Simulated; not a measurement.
# Be2C: response to strain

Consider Be₂C (space group Fm-3m, No. 225; a = 4.311 Å). Axes: x, y, z lie along the cube axes.

Strains are applied to the cell and any free atomic positions relax; under biaxial strain the out-of-plane vector relaxes too.

Level of theory: PBEsol, no spin-orbit coupling.

Candidates:
(a) biaxial strain −2.00 %, plane normal [001], relaxed out of plane
(b) biaxial strain +3.00 %, plane normal [001], relaxed out of plane
(c) biaxial strain −0.50 %, plane normal [001], relaxed out of plane
(d) biaxial strain +2.00 %, plane normal [001], relaxed out of plane

Before the change:

The smallest direct gap comes out as 4.12 eV.

Task: Order them by smallest direct gap, lowest first.

Result: (b) biaxial strain +3.00 %, plane normal [001], relaxed out of plane (3.56 eV), (d) biaxial strain +2.00 %, plane normal [001], relaxed out of plane (3.74 eV), (a) biaxial strain −2.00 %, plane normal [001], relaxed out of plane (4.02 eV), (c) biaxial strain −0.50 %, plane normal [001], relaxed out of plane (4.09 eV)

No phonon test of stability was made.
